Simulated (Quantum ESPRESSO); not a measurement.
## Input and output of a self-consistent single point for LaMgSe3 (C2/m, 10 atoms in the cell) (Quantum ESPRESSO)

Level of theory: PBEsol, GBRV 1.5 ultrasoft (PBESOL) pseudopotentials (plane waves; Quantum ESPRESSO).

The input file:

```fortran
&CONTROL
    calculation = 'scf',
    outdir = './out',
    pseudo_dir = './',
    verbosity = 'high',
    tprnfor = .true.,
    tstress = .true.,
/
&SYSTEM
    ibrav = 0,
    nat = 10,
    ntyp = 3,
    ecutwfc = 40,
    ecutrho = 200,
    occupations = 'smearing',
    smearing = 'methfessel-paxton',
    degauss = 0.0073499,
/
&ELECTRONS
    conv_thr = 1.0d-10,
    mixing_beta = 0.4,
/
ATOMIC_SPECIES
La   138.9055  la_pbesol_v1.uspp.F.UPF
Mg    24.3050  mg_pbesol_v1.4.uspp.F.UPF
Se    78.9710  se_pbesol_v1.uspp.F.UPF
ATOMIC_POSITIONS {angstrom}
La    0.699945878    0.000000000    1.946814311
La    4.590187122    0.000000000    4.386142689
Mg    4.107005000   -2.099283895    0.000000000
Mg    4.107005000    2.099283895    0.000000000
Se    2.886327859   -4.155851640    1.326311184
Se    2.403805141    4.155851640    5.006645815
Se    2.403805141   -4.155851640    5.006645815
Se    2.886327859    4.155851640    1.326311184
Se    1.659652481    0.000000000    4.708743518
Se    3.630480519    0.000000000    1.624213482
K_POINTS {automatic}
4 4 4  0 0 0
CELL_PARAMETERS {angstrom}
   4.107005000    -6.318957000     0.000000000
   4.107005000     6.318957000     0.000000000
  -2.923877000     0.000000000     6.332957000
```

Output, abridged:

```
     Message from routine setup:
     using ibrav=0 with symmetry is DISCOURAGED, use correct ibrav instead
     G-vector sticks info
     --------------------
     sticks:   dense  smooth     PW     G-vecs:    dense   smooth      PW
     Sum        2943    2359    711               105933    75871   12467

     bravais-lattice index     =            0
     lattice parameter (alat)  =      14.2417  a.u.
     unit-cell volume          =    2218.2157 (a.u.)^3
     number of atoms/cell      =           10
     number of atomic types    =            3
     number of electrons       =        78.00
     number of Kohn-Sham states=           47
     kinetic-energy cutoff     =      40.0000  Ry
     charge density cutoff     =     200.0000  Ry
     scf convergence threshold =      1.0E-10
     mixing beta               =       0.4000
     number of iterations used =            8  plain     mixing
     Exchange-correlation= SLA  PW   PSX  PSC
                           (   1   4  10   8   0   0   0)

     crystal axes: (cart. coord. in units of alat)
               a(1) = (   0.544959  -0.838463   0.000000 )
               a(2) = (   0.544959   0.838463   0.000000 )
               a(3) = (  -0.387969   0.000000   0.840321 )

     reciprocal axes: (cart. coord. in units 2 pi/alat)
               b(1) = (  0.917501 -0.596329  0.423603 )
               b(2) = (  0.917501  0.596329  0.423603 )
               b(3) = ( -0.000000  0.000000  1.190022 )

     ./la_pbesol_v1.uspp.F.UPF
     Pseudo is Ultrasoft + core correction, Zval = 11.0
     Using radial grid of  995 points,  8 beta functions with:
     Q(r) pseudized with  8 coefficients,  rinner =    1.700   1.700   1.700
                                                       1.700   1.700   1.700
                                                       1.700

     ./mg_pbesol_v1.4.uspp.F.UPF
     Pseudo is Ultrasoft, Zval = 10.0
   [... lines left out ...]
         4        Mg     tau(   4) = (  0.3338900  0.6661100  0.0000000  )
         5        Se     tau(   5) = (  0.7547800  0.0971000  0.2094300  )
         6        Se     tau(   6) = (  0.2452200  0.9029000  0.7905700  )
         7        Se     tau(   7) = (  0.9029000  0.2452200  0.7905700  )
         8        Se     tau(   8) = (  0.0971000  0.7547800  0.2094300  )
         9        Se     tau(   9) = (  0.4667200  0.4667200  0.7435300  )
        10        Se     tau(  10) = (  0.5332800  0.5332800  0.2564700  )

     number of k points=    24  Methfessel-Paxton smearing, width (Ry)=  0.0073
                       cart. coord. in units 2pi/alat
        k(    1) = (   0.0000000   0.0000000   0.0000000), wk =   0.0312500
        k(    2) = (   0.0000000   0.0000000   0.2975055), wk =   0.0625000
        k(    3) = (   0.0000000   0.0000000  -0.5950111), wk =   0.0312500
   [... 21 lines left out ...]

     Dense  grid:   105933 G-vectors     FFT dimensions: (  72,  72,  60)

     Smooth grid:    75871 G-vectors     FFT dimensions: (  60,  60,  54)

     Initial potential from superposition of free atoms

     starting charge      77.3404, renormalised to      78.0000

     negative rho (up, down):  1.545E-01 0.000E+00
     Self-consistent Calculation

     iteration #  1     ecut=    40.00 Ry     beta= 0.40
     Davidson diagonalization with overlap

---- Real-time Memory Report at c_bands before calling an iterative solver
           993 MiB given to the printing process from OS
           269 MiB allocation reported by mallinfo(arena+hblkhd)
------------------
     ethr =  1.00E-02,  avg # of iterations =  1.9

     Threshold (ethr) on eigenvalues was too large:
     Diagonalizing with lowered threshold

     Davidson diagonalization with overlap

---- Real-time Memory Report at c_bands before calling an iterative solver
          1198 MiB given to the printing process from OS
           283 MiB allocation reported by mallinfo(arena+hblkhd)
------------------
     ethr =  5.72E-04,  avg # of iterations =  2.0

     negative rho (up, down):  1.396E-01 0.000E+00

     total energy              =    -715.15823083 Ry
     estimated scf accuracy    <       0.41965162 Ry

     iteration #  2     ecut=    40.00 Ry     beta= 0.40
     Davidson diagonalization with overlap

   [... lines left out ...]
     estimated scf accuracy    <       0.01475399 Ry

   [... 11 blocks of this kind left out ...]

     iteration # 15     ecut=    40.00 Ry     beta= 0.40
     Davidson diagonalization with overlap

---- Real-time Memory Report at c_bands before calling an iterative solver
          1244 MiB given to the printing process from OS
           335 MiB allocation reported by mallinfo(arena+hblkhd)
------------------
     ethr =  4.42E-12,  avg # of iterations =  4.5

     negative rho (up, down):  1.084E-01 0.000E+00

     total energy              =    -715.20960313 Ry
     estimated scf accuracy    <          7.8E-10 Ry

     iteration # 16     ecut=    40.00 Ry     beta= 0.40
     Davidson diagonalization with overlap

---- Real-time Memory Report at c_bands before calling an iterative solver
          1244 MiB given to the printing process from OS
           335 MiB allocation reported by mallinfo(arena+hblkhd)
------------------
     ethr =  9.96E-13,  avg # of iterations =  4.5

     negative rho (up, down):  1.084E-01 0.000E+00
     End of self-consistent calculation

          k = 0.0000 0.0000 0.0000 (  9483 PWs)   bands (ev):

   -70.9444 -70.9444 -37.9232 -37.9231 -37.8913 -37.8912 -37.8763 -37.8759
   -28.2611 -28.2466 -12.1427 -11.9884 -11.9757 -11.9477 -11.9394 -11.8411
    -7.8442  -7.1638  -7.1375  -7.0421  -6.9819  -6.7509   0.7154   0.7470
     1.3743   1.7624   1.7710   1.9732   2.2410   2.2819   2.5456   2.9119
     2.9786   3.0358   3.5123   3.5603   3.6542   4.1052   4.4191   4.5349
     6.2255   6.5069   6.6276   6.6858   6.6884   6.6985   6.7457

     occupation numbers
     1.0000   1.0000   1.0000   1.0000   1.0000   1.0000   1.0000   1.0000
     1.0000   1.0000   1.0000   1.0000   1.0000   1.0000   1.0000   1.0000
     1.0000   1.0000   1.0000   1.0000   1.0000   1.0000   1.0000   1.0000
     1.0000   1.0000   1.0000   1.0000   1.0000   1.0000   1.0000   1.0000
     1.0000   1.0000   1.0000   1.0000   1.0000   0.8246  -0.0004  -0.0000
    -0.0000  -0.0000  -0.0000  -0.0000  -0.0000  -0.0000  -0.0000

          k = 0.0000 0.0000 0.2975 (  9481 PWs)   bands (ev):

   -70.9444 -70.9444 -37.9232 -37.9231 -37.8913 -37.8912 -37.8763 -37.8759
   -28.2592 -28.2485 -12.1141 -11.9866 -11.9830 -11.9511 -11.9445 -11.8613
    -7.7347  -7.1931  -7.1545  -7.1011  -6.9962  -6.7713   0.7947   1.0231
     1.6117   1.7333   1.7677   2.0786   2.2062   2.3055   2.6514   2.7328
     3.0622   3.0711   3.3330   3.4823   3.6099   3.7335   3.9186   4.2749
     6.4848   6.6130   6.6634   6.7067   6.7216   6.7315   6.7691

     occupation numbers
     1.0000   1.0000   1.0000   1.0000   1.0000   1.0000   1.0000   1.0000
     1.0000   1.0000   1.0000   1.0000   1.0000   1.0000   1.0000   1.0000
     1.0000   1.0000   1.0000   1.0000   1.0000   1.0000   1.0000   1.0000
     1.0000   1.0000   1.0000   1.0000   1.0000   1.0000   1.0000   1.0000
     1.0000   1.0000   1.0000   1.0000   1.0000   1.0000   1.0028  -0.0351
    -0.0000  -0.0000  -0.0000  -0.0000  -0.0000  -0.0000  -0.0000

   [... 22 blocks of this kind left out ...]

     the Fermi energy is     4.1475 ev

!    total energy              =    -715.20960313 Ry
   [... lines left out ...]
     ewald contribution        =    -281.36395175 Ry

     convergence has been achieved in  16 iterations

     negative rho (up, down):  1.084E-01 0.000E+00

     Forces acting on atoms (cartesian axes, Ry/au):

     atom    1 type  1   force =     0.00301740    0.00000000    0.00043294
     atom    2 type  1   force =    -0.00301740   -0.00000000   -0.00043294
     atom    3 type  2   force =     0.00000000   -0.00122607    0.00000000
     atom    4 type  2   force =     0.00000000    0.00122607    0.00000000
     atom    5 type  3   force =     0.01120131   -0.00893284   -0.00609310
     atom    6 type  3   force =    -0.01120131    0.00893284    0.00609310
     atom    7 type  3   force =    -0.01120131   -0.00893284    0.00609310
     atom    8 type  3   force =     0.01120131    0.00893284   -0.00609310
     atom    9 type  3   force =     0.00476846    0.00000000   -0.00496981
     atom   10 type  3   force =    -0.00476846    0.00000000    0.00496981

     Total force =     0.032955     Total SCF correction =     0.000012

     negative rho (up, down):  1.084E-01 0.000E+00
          total   stress  (Ry/bohr**3)                   (kbar)     P=      -43.04
  -0.00030716   0.00000000  -0.00001289          -45.18        0.00       -1.90
   0.00000000  -0.00029886  -0.00000000            0.00      -43.96       -0.00
  -0.00001289   0.00000000  -0.00027163           -1.90        0.00      -39.96

   JOB DONE.
```

The run converged in 16 iterations.

The starting cell comes from a database of computed structures (which also holds hypothetical and non-ambient phases and stackings), without a prior relaxation at this level. Its lattice was rescaled by a random factor within 2.5 % of one. With a pressure of about -4 GPa the cell is away from its equilibrium volume at this level.

Cost on one core of a shared machine: roughly 10 min.
